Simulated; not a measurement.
Start of a relaxation of hcp Sc (0 0 1) on rutile TiO2 (1 1 0) (film strained to the substrate, started from cuts of the bulks and a machine-learned relaxation; slabs Ti12O28 and Sc16, which can lie off the formulas), prepared with a machine-learned potential:…

```yaml
crystal:
  lattice:
    - [6.56689, 0.00000, -0.00103]
    - [0.00000, 5.92763, 0.05357]
    - [3.27968, 0.20352, 20.07191]
  atoms:
    - { symbol: Ti, position: [0.38121, 0.53279, 0.11977] }
    - { symbol: Ti, position: [0.38075, 0.00969, 0.12052] }
    - { symbol: Ti, position: [0.87888, 0.27176, 0.12394] }
    - { symbol: Ti, position: [0.88182, 0.77217, 0.11848] }
    - { symbol: O, position: [0.43598, 0.49721, 0.00864] }
    - { symbol: O, position: [0.43802, 0.06292, 0.00317] }
    - { symbol: O, position: [0.59007, 0.27082, 0.10601] }
    - { symbol: O, position: [0.59639, 0.77440, 0.10047] }
    - { symbol: O, position: [0.18525, 0.27098, 0.10621] }
    - { symbol: O, position: [0.18510, 0.77417, 0.10085] }
    - { symbol: O, position: [0.92283, 0.50938, 0.03381] }
    - { symbol: O, position: [0.92298, 0.04824, 0.03410] }
    - { symbol: Ti, position: [0.80092, 0.51001, 0.28235] }
    - { symbol: Ti, position: [0.80108, 0.01040, 0.28238] }
    - { symbol: Ti, position: [0.30169, 0.26159, 0.28124] }
    - { symbol: Ti, position: [0.30077, 0.75926, 0.28309] }
    - { symbol: O, position: [0.85070, 0.52320, 0.18076] }
    - { symbol: O, position: [0.85094, 0.01292, 0.18092] }
    - { symbol: O, position: [0.00219, 0.26128, 0.28111] }
    - { symbol: O, position: [0.00097, 0.76084, 0.28339] }
    - { symbol: O, position: [0.60114, 0.26113, 0.28122] }
    - { symbol: O, position: [0.60011, 0.76096, 0.28348] }
    - { symbol: O, position: [0.33617, 0.51817, 0.21234] }
    - { symbol: O, position: [0.33588, 0.01230, 0.21258] }
    - { symbol: Ti, position: [0.21930, 0.48864, 0.44459] }
    - { symbol: Ti, position: [0.21975, 0.01021, 0.44378] }
    - { symbol: Ti, position: [0.71874, 0.24912, 0.44616] }
    - { symbol: Ti, position: [0.72107, 0.74965, 0.44068] }
    - { symbol: O, position: [0.26639, 0.50292, 0.35190] }
    - { symbol: O, position: [0.26638, 0.00867, 0.35172] }
    - { symbol: O, position: [0.41492, 0.24571, 0.46401] }
    - { symbol: O, position: [0.41491, 0.75070, 0.45835] }
    - { symbol: O, position: [0.00496, 0.24579, 0.46353] }
    - { symbol: O, position: [0.00947, 0.75072, 0.45820] }
    - { symbol: O, position: [0.74984, 0.49777, 0.38391] }
    - { symbol: O, position: [0.74998, 0.00880, 0.38371] }
    - { symbol: O, position: [0.67511, 0.51065, 0.53041] }
    - { symbol: O, position: [0.67503, 0.97166, 0.53046] }
    - { symbol: O, position: [0.16347, 0.52429, 0.55432] }
    - { symbol: O, position: [0.15942, 0.95561, 0.56224] }
    - { symbol: Sc, position: [0.90699, 0.73642, 0.56715] }
    - { symbol: Sc, position: [0.40588, 0.73646, 0.56719] }
    - { symbol: Sc, position: [0.63862, 0.23735, 0.59316] }
    - { symbol: Sc, position: [0.13165, 0.24815, 0.60674] }
    - { symbol: Sc, position: [0.58452, 0.86109, 0.70953] }
    - { symbol: Sc, position: [0.08812, 0.84522, 0.70231] }
    - { symbol: Sc, position: [0.32932, 0.35032, 0.72547] }
    - { symbol: Sc, position: [0.82023, 0.35147, 0.72556] }
    - { symbol: Sc, position: [0.77409, 0.69244, 0.83764] }
    - { symbol: Sc, position: [0.26439, 0.69166, 0.83758] }
    - { symbol: Sc, position: [0.50781, 0.19656, 0.86146] }
    - { symbol: Sc, position: [0.01104, 0.17904, 0.85521] }
    - { symbol: Sc, position: [0.45759, 0.77401, 0.95609] }
    - { symbol: Sc, position: [0.95065, 0.78360, 0.97145] }
    - { symbol: Sc, position: [0.19143, 0.28311, 0.99766] }
    - { symbol: Sc, position: [0.69019, 0.28226, 0.99757] }
```

All values below come from PBE (plane waves to 420 eV, PAW). Scalar-relativistic, without spin–orbit coupling; the runs are not spin-polarised. Its k-point mesh 4×5×1, Fermi–Dirac width 0.05 eV.

Held fixed: cell quantities a, b, gamma; free forces relaxed under 0.04 eV/Å.

What does it relax into, and how much energy is released?

The energy falls by 1.174 eV, and the end has space group P-1.

```yaml
crystal:
  lattice:
    - [6.56689, -0.00004, 0.00198]
    - [0.00000, 5.92695, 0.10468]
    - [3.28893, 0.37381, 20.37925]
  atoms:
    - { symbol: Ti, position: [0.37914, 0.54007, 0.12265] }
    - { symbol: Ti, position: [0.37911, 0.02674, 0.12339] }
    - { symbol: Ti, position: [0.87697, 0.28089, 0.12739] }
    - { symbol: Ti, position: [0.88216, 0.78275, 0.11688] }
    - { symbol: O, position: [0.43061, 0.52084, 0.02075] }
    - { symbol: O, position: [0.43285, 0.07304, 0.01600] }
    - { symbol: O, position: [0.58997, 0.28278, 0.11022] }
    - { symbol: O, position: [0.58501, 0.78515, 0.11296] }
    - { symbol: O, position: [0.18117, 0.28286, 0.11020] }
    - { symbol: O, position: [0.18334, 0.78525, 0.11295] }
    - { symbol: O, position: [0.91906, 0.52879, 0.04333] }
    - { symbol: O, position: [0.91980, 0.05670, 0.04197] }
    - { symbol: Ti, position: [0.79941, 0.51175, 0.28216] }
    - { symbol: Ti, position: [0.79922, 0.01177, 0.28215] }
    - { symbol: Ti, position: [0.29868, 0.26285, 0.28343] }
    - { symbol: Ti, position: [0.29995, 0.76090, 0.28086] }
    - { symbol: O, position: [0.84904, 0.52863, 0.18300] }
    - { symbol: O, position: [0.84899, 0.02049, 0.18313] }
    - { symbol: O, position: [0.99673, 0.26177, 0.28235] }
    - { symbol: O, position: [0.99694, 0.76196, 0.28195] }
    - { symbol: O, position: [0.60172, 0.26177, 0.28236] }
    - { symbol: O, position: [0.60194, 0.76196, 0.28196] }
    - { symbol: O, position: [0.33269, 0.51223, 0.21601] }
    - { symbol: O, position: [0.33253, 0.02755, 0.21573] }
    - { symbol: Ti, position: [0.21955, 0.48383, 0.44164] }
    - { symbol: Ti, position: [0.21964, 0.99721, 0.44090] }
    - { symbol: Ti, position: [0.71652, 0.24092, 0.44743] }
    - { symbol: Ti, position: [0.72173, 0.74278, 0.43693] }
    - { symbol: O, position: [0.26598, 0.51144, 0.34829] }
    - { symbol: O, position: [0.26613, 0.99610, 0.34858] }
    - { symbol: O, position: [0.41531, 0.23866, 0.45138] }
    - { symbol: O, position: [0.41749, 0.74096, 0.45410] }
    - { symbol: O, position: [0.01368, 0.23875, 0.45134] }
    - { symbol: O, position: [0.00868, 0.74101, 0.45409] }
    - { symbol: O, position: [0.74954, 0.49509, 0.38130] }
    - { symbol: O, position: [0.74972, 0.00322, 0.38118] }
    - { symbol: O, position: [0.67961, 0.49508, 0.52099] }
    - { symbol: O, position: [0.67888, 0.96725, 0.52230] }
    - { symbol: O, position: [0.16809, 0.50306, 0.54358] }
    - { symbol: O, position: [0.16587, 0.95090, 0.54829] }
    - { symbol: Sc, position: [0.91542, 0.72648, 0.55937] }
    - { symbol: Sc, position: [0.40511, 0.72650, 0.55940] }
    - { symbol: Sc, position: [0.64388, 0.22723, 0.59182] }
    - { symbol: Sc, position: [0.13948, 0.22812, 0.60068] }
    - { symbol: Sc, position: [0.58281, 0.85970, 0.71585] }
    - { symbol: Sc, position: [0.08070, 0.85734, 0.72000] }
    - { symbol: Sc, position: [0.33238, 0.35860, 0.72139] }
    - { symbol: Sc, position: [0.82626, 0.35858, 0.72147] }
    - { symbol: Sc, position: [0.77244, 0.66526, 0.84283] }
    - { symbol: Sc, position: [0.26631, 0.66525, 0.84292] }
    - { symbol: Sc, position: [0.51798, 0.16653, 0.84431] }
    - { symbol: Sc, position: [0.01587, 0.16412, 0.84848] }
    - { symbol: Sc, position: [0.45924, 0.79576, 0.96362] }
    - { symbol: Sc, position: [0.95483, 0.79664, 0.97250] }
    - { symbol: Sc, position: [0.19359, 0.29738, 0.00491] }
    - { symbol: Sc, position: [0.68332, 0.29741, 0.00493] }
```
